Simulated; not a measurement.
Functionals compared on a constructed model of the (000-1) surface of wurtzite GaN, N-terminated, 2x2 In adatom at H3 (bottom of the slab: 3 H on 4 bottom sites), in the program (plane waves, PAW). The structure was relaxed with PBE; the other rows are single points on it. Cutoff 420 eV (500 eV for r2SCAN).

Model: 44-atom slab, 14.0 Å thick at the start with caps and adatoms (thin: gaps and levels are the slab's own), 4x4x1 mesh, Fermi-Dirac 0.025 eV, dipole correction, 8 atoms held, the rest relaxed; symmetry of the start imposed; no spin, no spin-orbit, no U. In PBE it is, or lies within 0.01 eV a 1x1 cell of, the lowest of the 2 structures of its composition computed so far; subsurface sites and larger cells were not tried. These notes are the PBE run's.

| functional | gap of the slab on its k-mesh (eV) | highest filled level below the top vacuum level (eV) | rough cost of the single point |
|---|---|---|---|
| PBE | 0.26 | 4.29 | – |
| r2SCAN | [?] | [?] | around 9 core-minutes (rough) |

Fill in the missing entries.


- r2SCAN, gap of the slab on its k-mesh (eV): 0.33
- r2SCAN, highest filled level below the top vacuum level (eV): 4.40

The program is a code for electronic structure.
